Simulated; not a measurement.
## Short convergence ladders for InAs (R3m, 2 atoms in the cell)

```
CELL_PARAMETERS angstrom
      0.00000     3.02091     3.02091
      3.02091     0.00000     3.02091
      3.02091     3.02091     0.00000
ATOMIC_POSITIONS crystal
  In 0.00478 0.00478 0.00478
  As 0.25000 0.25000 0.25000
```

Base method: LDA (PW92), PAW files made with PBE (plane waves).

Base settings: basis.ecutwfc = 30.9 Ry; kpoints.mp_grid.grid = 7 7 7; hamiltonian.xc = lda; hamiltonian.pseudopotentials = {kind: paw} (the program's default PAW files); scf.occupations.method = fermi_dirac; scf.occupations.width = 0.0037 Ry.

The count of work is k-points × plane waves × bands × iterations; it is no time. 

**The k-point mesh at a smearing width of 0.05 eV**

The second cell is the first with its lattice scaled by 0.98.

Only quantities that move along the ladder and can be compared are tabulated.

```tsv
kpoints.mp_grid.grid	free energy less the last step's (meV/atom)	energy of the compressed cell less the first (meV/atom)	pressure (GPa)	largest difference of a force vector from the last step's (eV/Å)	count of work / last
4 4 4	71.38	21.29	0.14	0.023	0.013
5 5 5	25.23	17.38	-0.22	0.012	0.019
6 6 6	10.02	16.08	-0.34	0.007	0.031
9 9 9	0.98	15.32	-0.40	0.002	0.083
10 10 10	0.49	15.27	-0.41	0.001	0.11
13 13 13	0.06	15.22	-0.41	0.000	0.23
15 15 15	0.01	15.20	-0.41	0.000	0.34
18 18 18	0.00	15.19	-0.41	0.000	0.57
22 22 22	0.00	15.19	-0.41	0.000	1.0
```

Coarsest kpoints.mp_grid.grid that holds the pressure within 0.5 GPa of the last step, with all finer ones: 5 5 5, at 0.019 of the last step's count of work; the step before is off by 0.55 GPa.

Coarsest kpoints.mp_grid.grid that holds the forces within 0.01 eV/Å of the last step, with all finer ones: 6 6 6, at 0.031 of the last step's count of work; the step before is off by 0.012 eV/Å.

Coarsest kpoints.mp_grid.grid that holds the energy of the compressed cell less the first within 2 meV/atom of the last step, with all finer ones: 6 6 6, at 0.031 of the last step's count of work; the step before is off by 2.2 meV/atom.

The energy difference between the two cells stays within 1 meV/atom of the last step's from 6 6 6 on, the total only from 9 9 9 on: much of the error is common to both cells and cancels.

**The width of Gaussian smearing**

In this ladder: kpoints.mp_grid.grid = 12 12 12; scf.occupations.method = gaussian.

Narrow widths need finer meshes than wide ones, so the last steps can hold mesh noise.

Only quantities that move along the ladder and can be compared are tabulated; pressure and forces are left out, as mesh noise rules them at narrow widths.

```csv
scf.occupations.width,free energy less the last step's (meV/atom),energy extrapolated to zero width less the last step's (meV/atom)
0.0735 Ry,-16.00,15.80
0.0367 Ry,-1.05,0.87
0.022 Ry,-0.22,0.02
0.0147 Ry,-0.11,-0.03
0.0073 Ry,-0.03,0.00
0.0037 Ry,0.00,0.00
```

Widest scf.occupations.width that holds the free energy within 2 meV/atom of the last step, with all finer ones: 0.0367 Ry; the step before is off by 16 meV/atom.

Widest scf.occupations.width that holds the energy extrapolated to zero width within 1 meV/atom of the last step, with all finer ones: 0.0367 Ry; the step before is off by 16 meV/atom.

**The width of cold smearing**

In this ladder: kpoints.mp_grid.grid = 12 12 12; scf.occupations.method = cold.

Narrow widths need finer meshes than wide ones, so the last steps can hold mesh noise.

Only quantities that move along the ladder and can be compared are tabulated; pressure and forces are left out, as mesh noise rules them at narrow widths.

```tsv
scf.occupations.width	free energy less the last step's (meV/atom)
0.0367 Ry	77.41
0.022 Ry	17.89
0.0147 Ry	6.11
0.0073 Ry	0.06
0.0037 Ry	2.45
0.0015 Ry	0.00
0.0007 Ry	0.00
```

The free energy does not settle steadily: it is 0.06 meV/atom off at 0.0073 Ry, but 2.45 meV/atom off at the narrower 0.0037 Ry. Such a jump is a numerical artefact, not a trend with width. Cold smearing's occupations are not monotonic in energy, so more than one Fermi level can give the right electron count, which is a possible cause. No widest safe width is read off this ladder.

On the base run: the starting cell has typed, rounded lattice constants, without a prior relaxation at this level. Its lattice was rescaled by up to half a per cent. One atom was moved a little off its site on purpose. The program's pressure includes its estimate of the finite-basis (Pulay) stress. The run gives no clean gap (levels at the Fermi energy touch, overlap or are partly filled at this smearing), which alone does not show that the compound is a metal.

Left out of this page: 2 runs of the series outside the window shown, repeating another row's setting, or not comparable; 1 run of the series unsound by tests on forces, stress, charge or solver warnings.

Keys are those of the program.
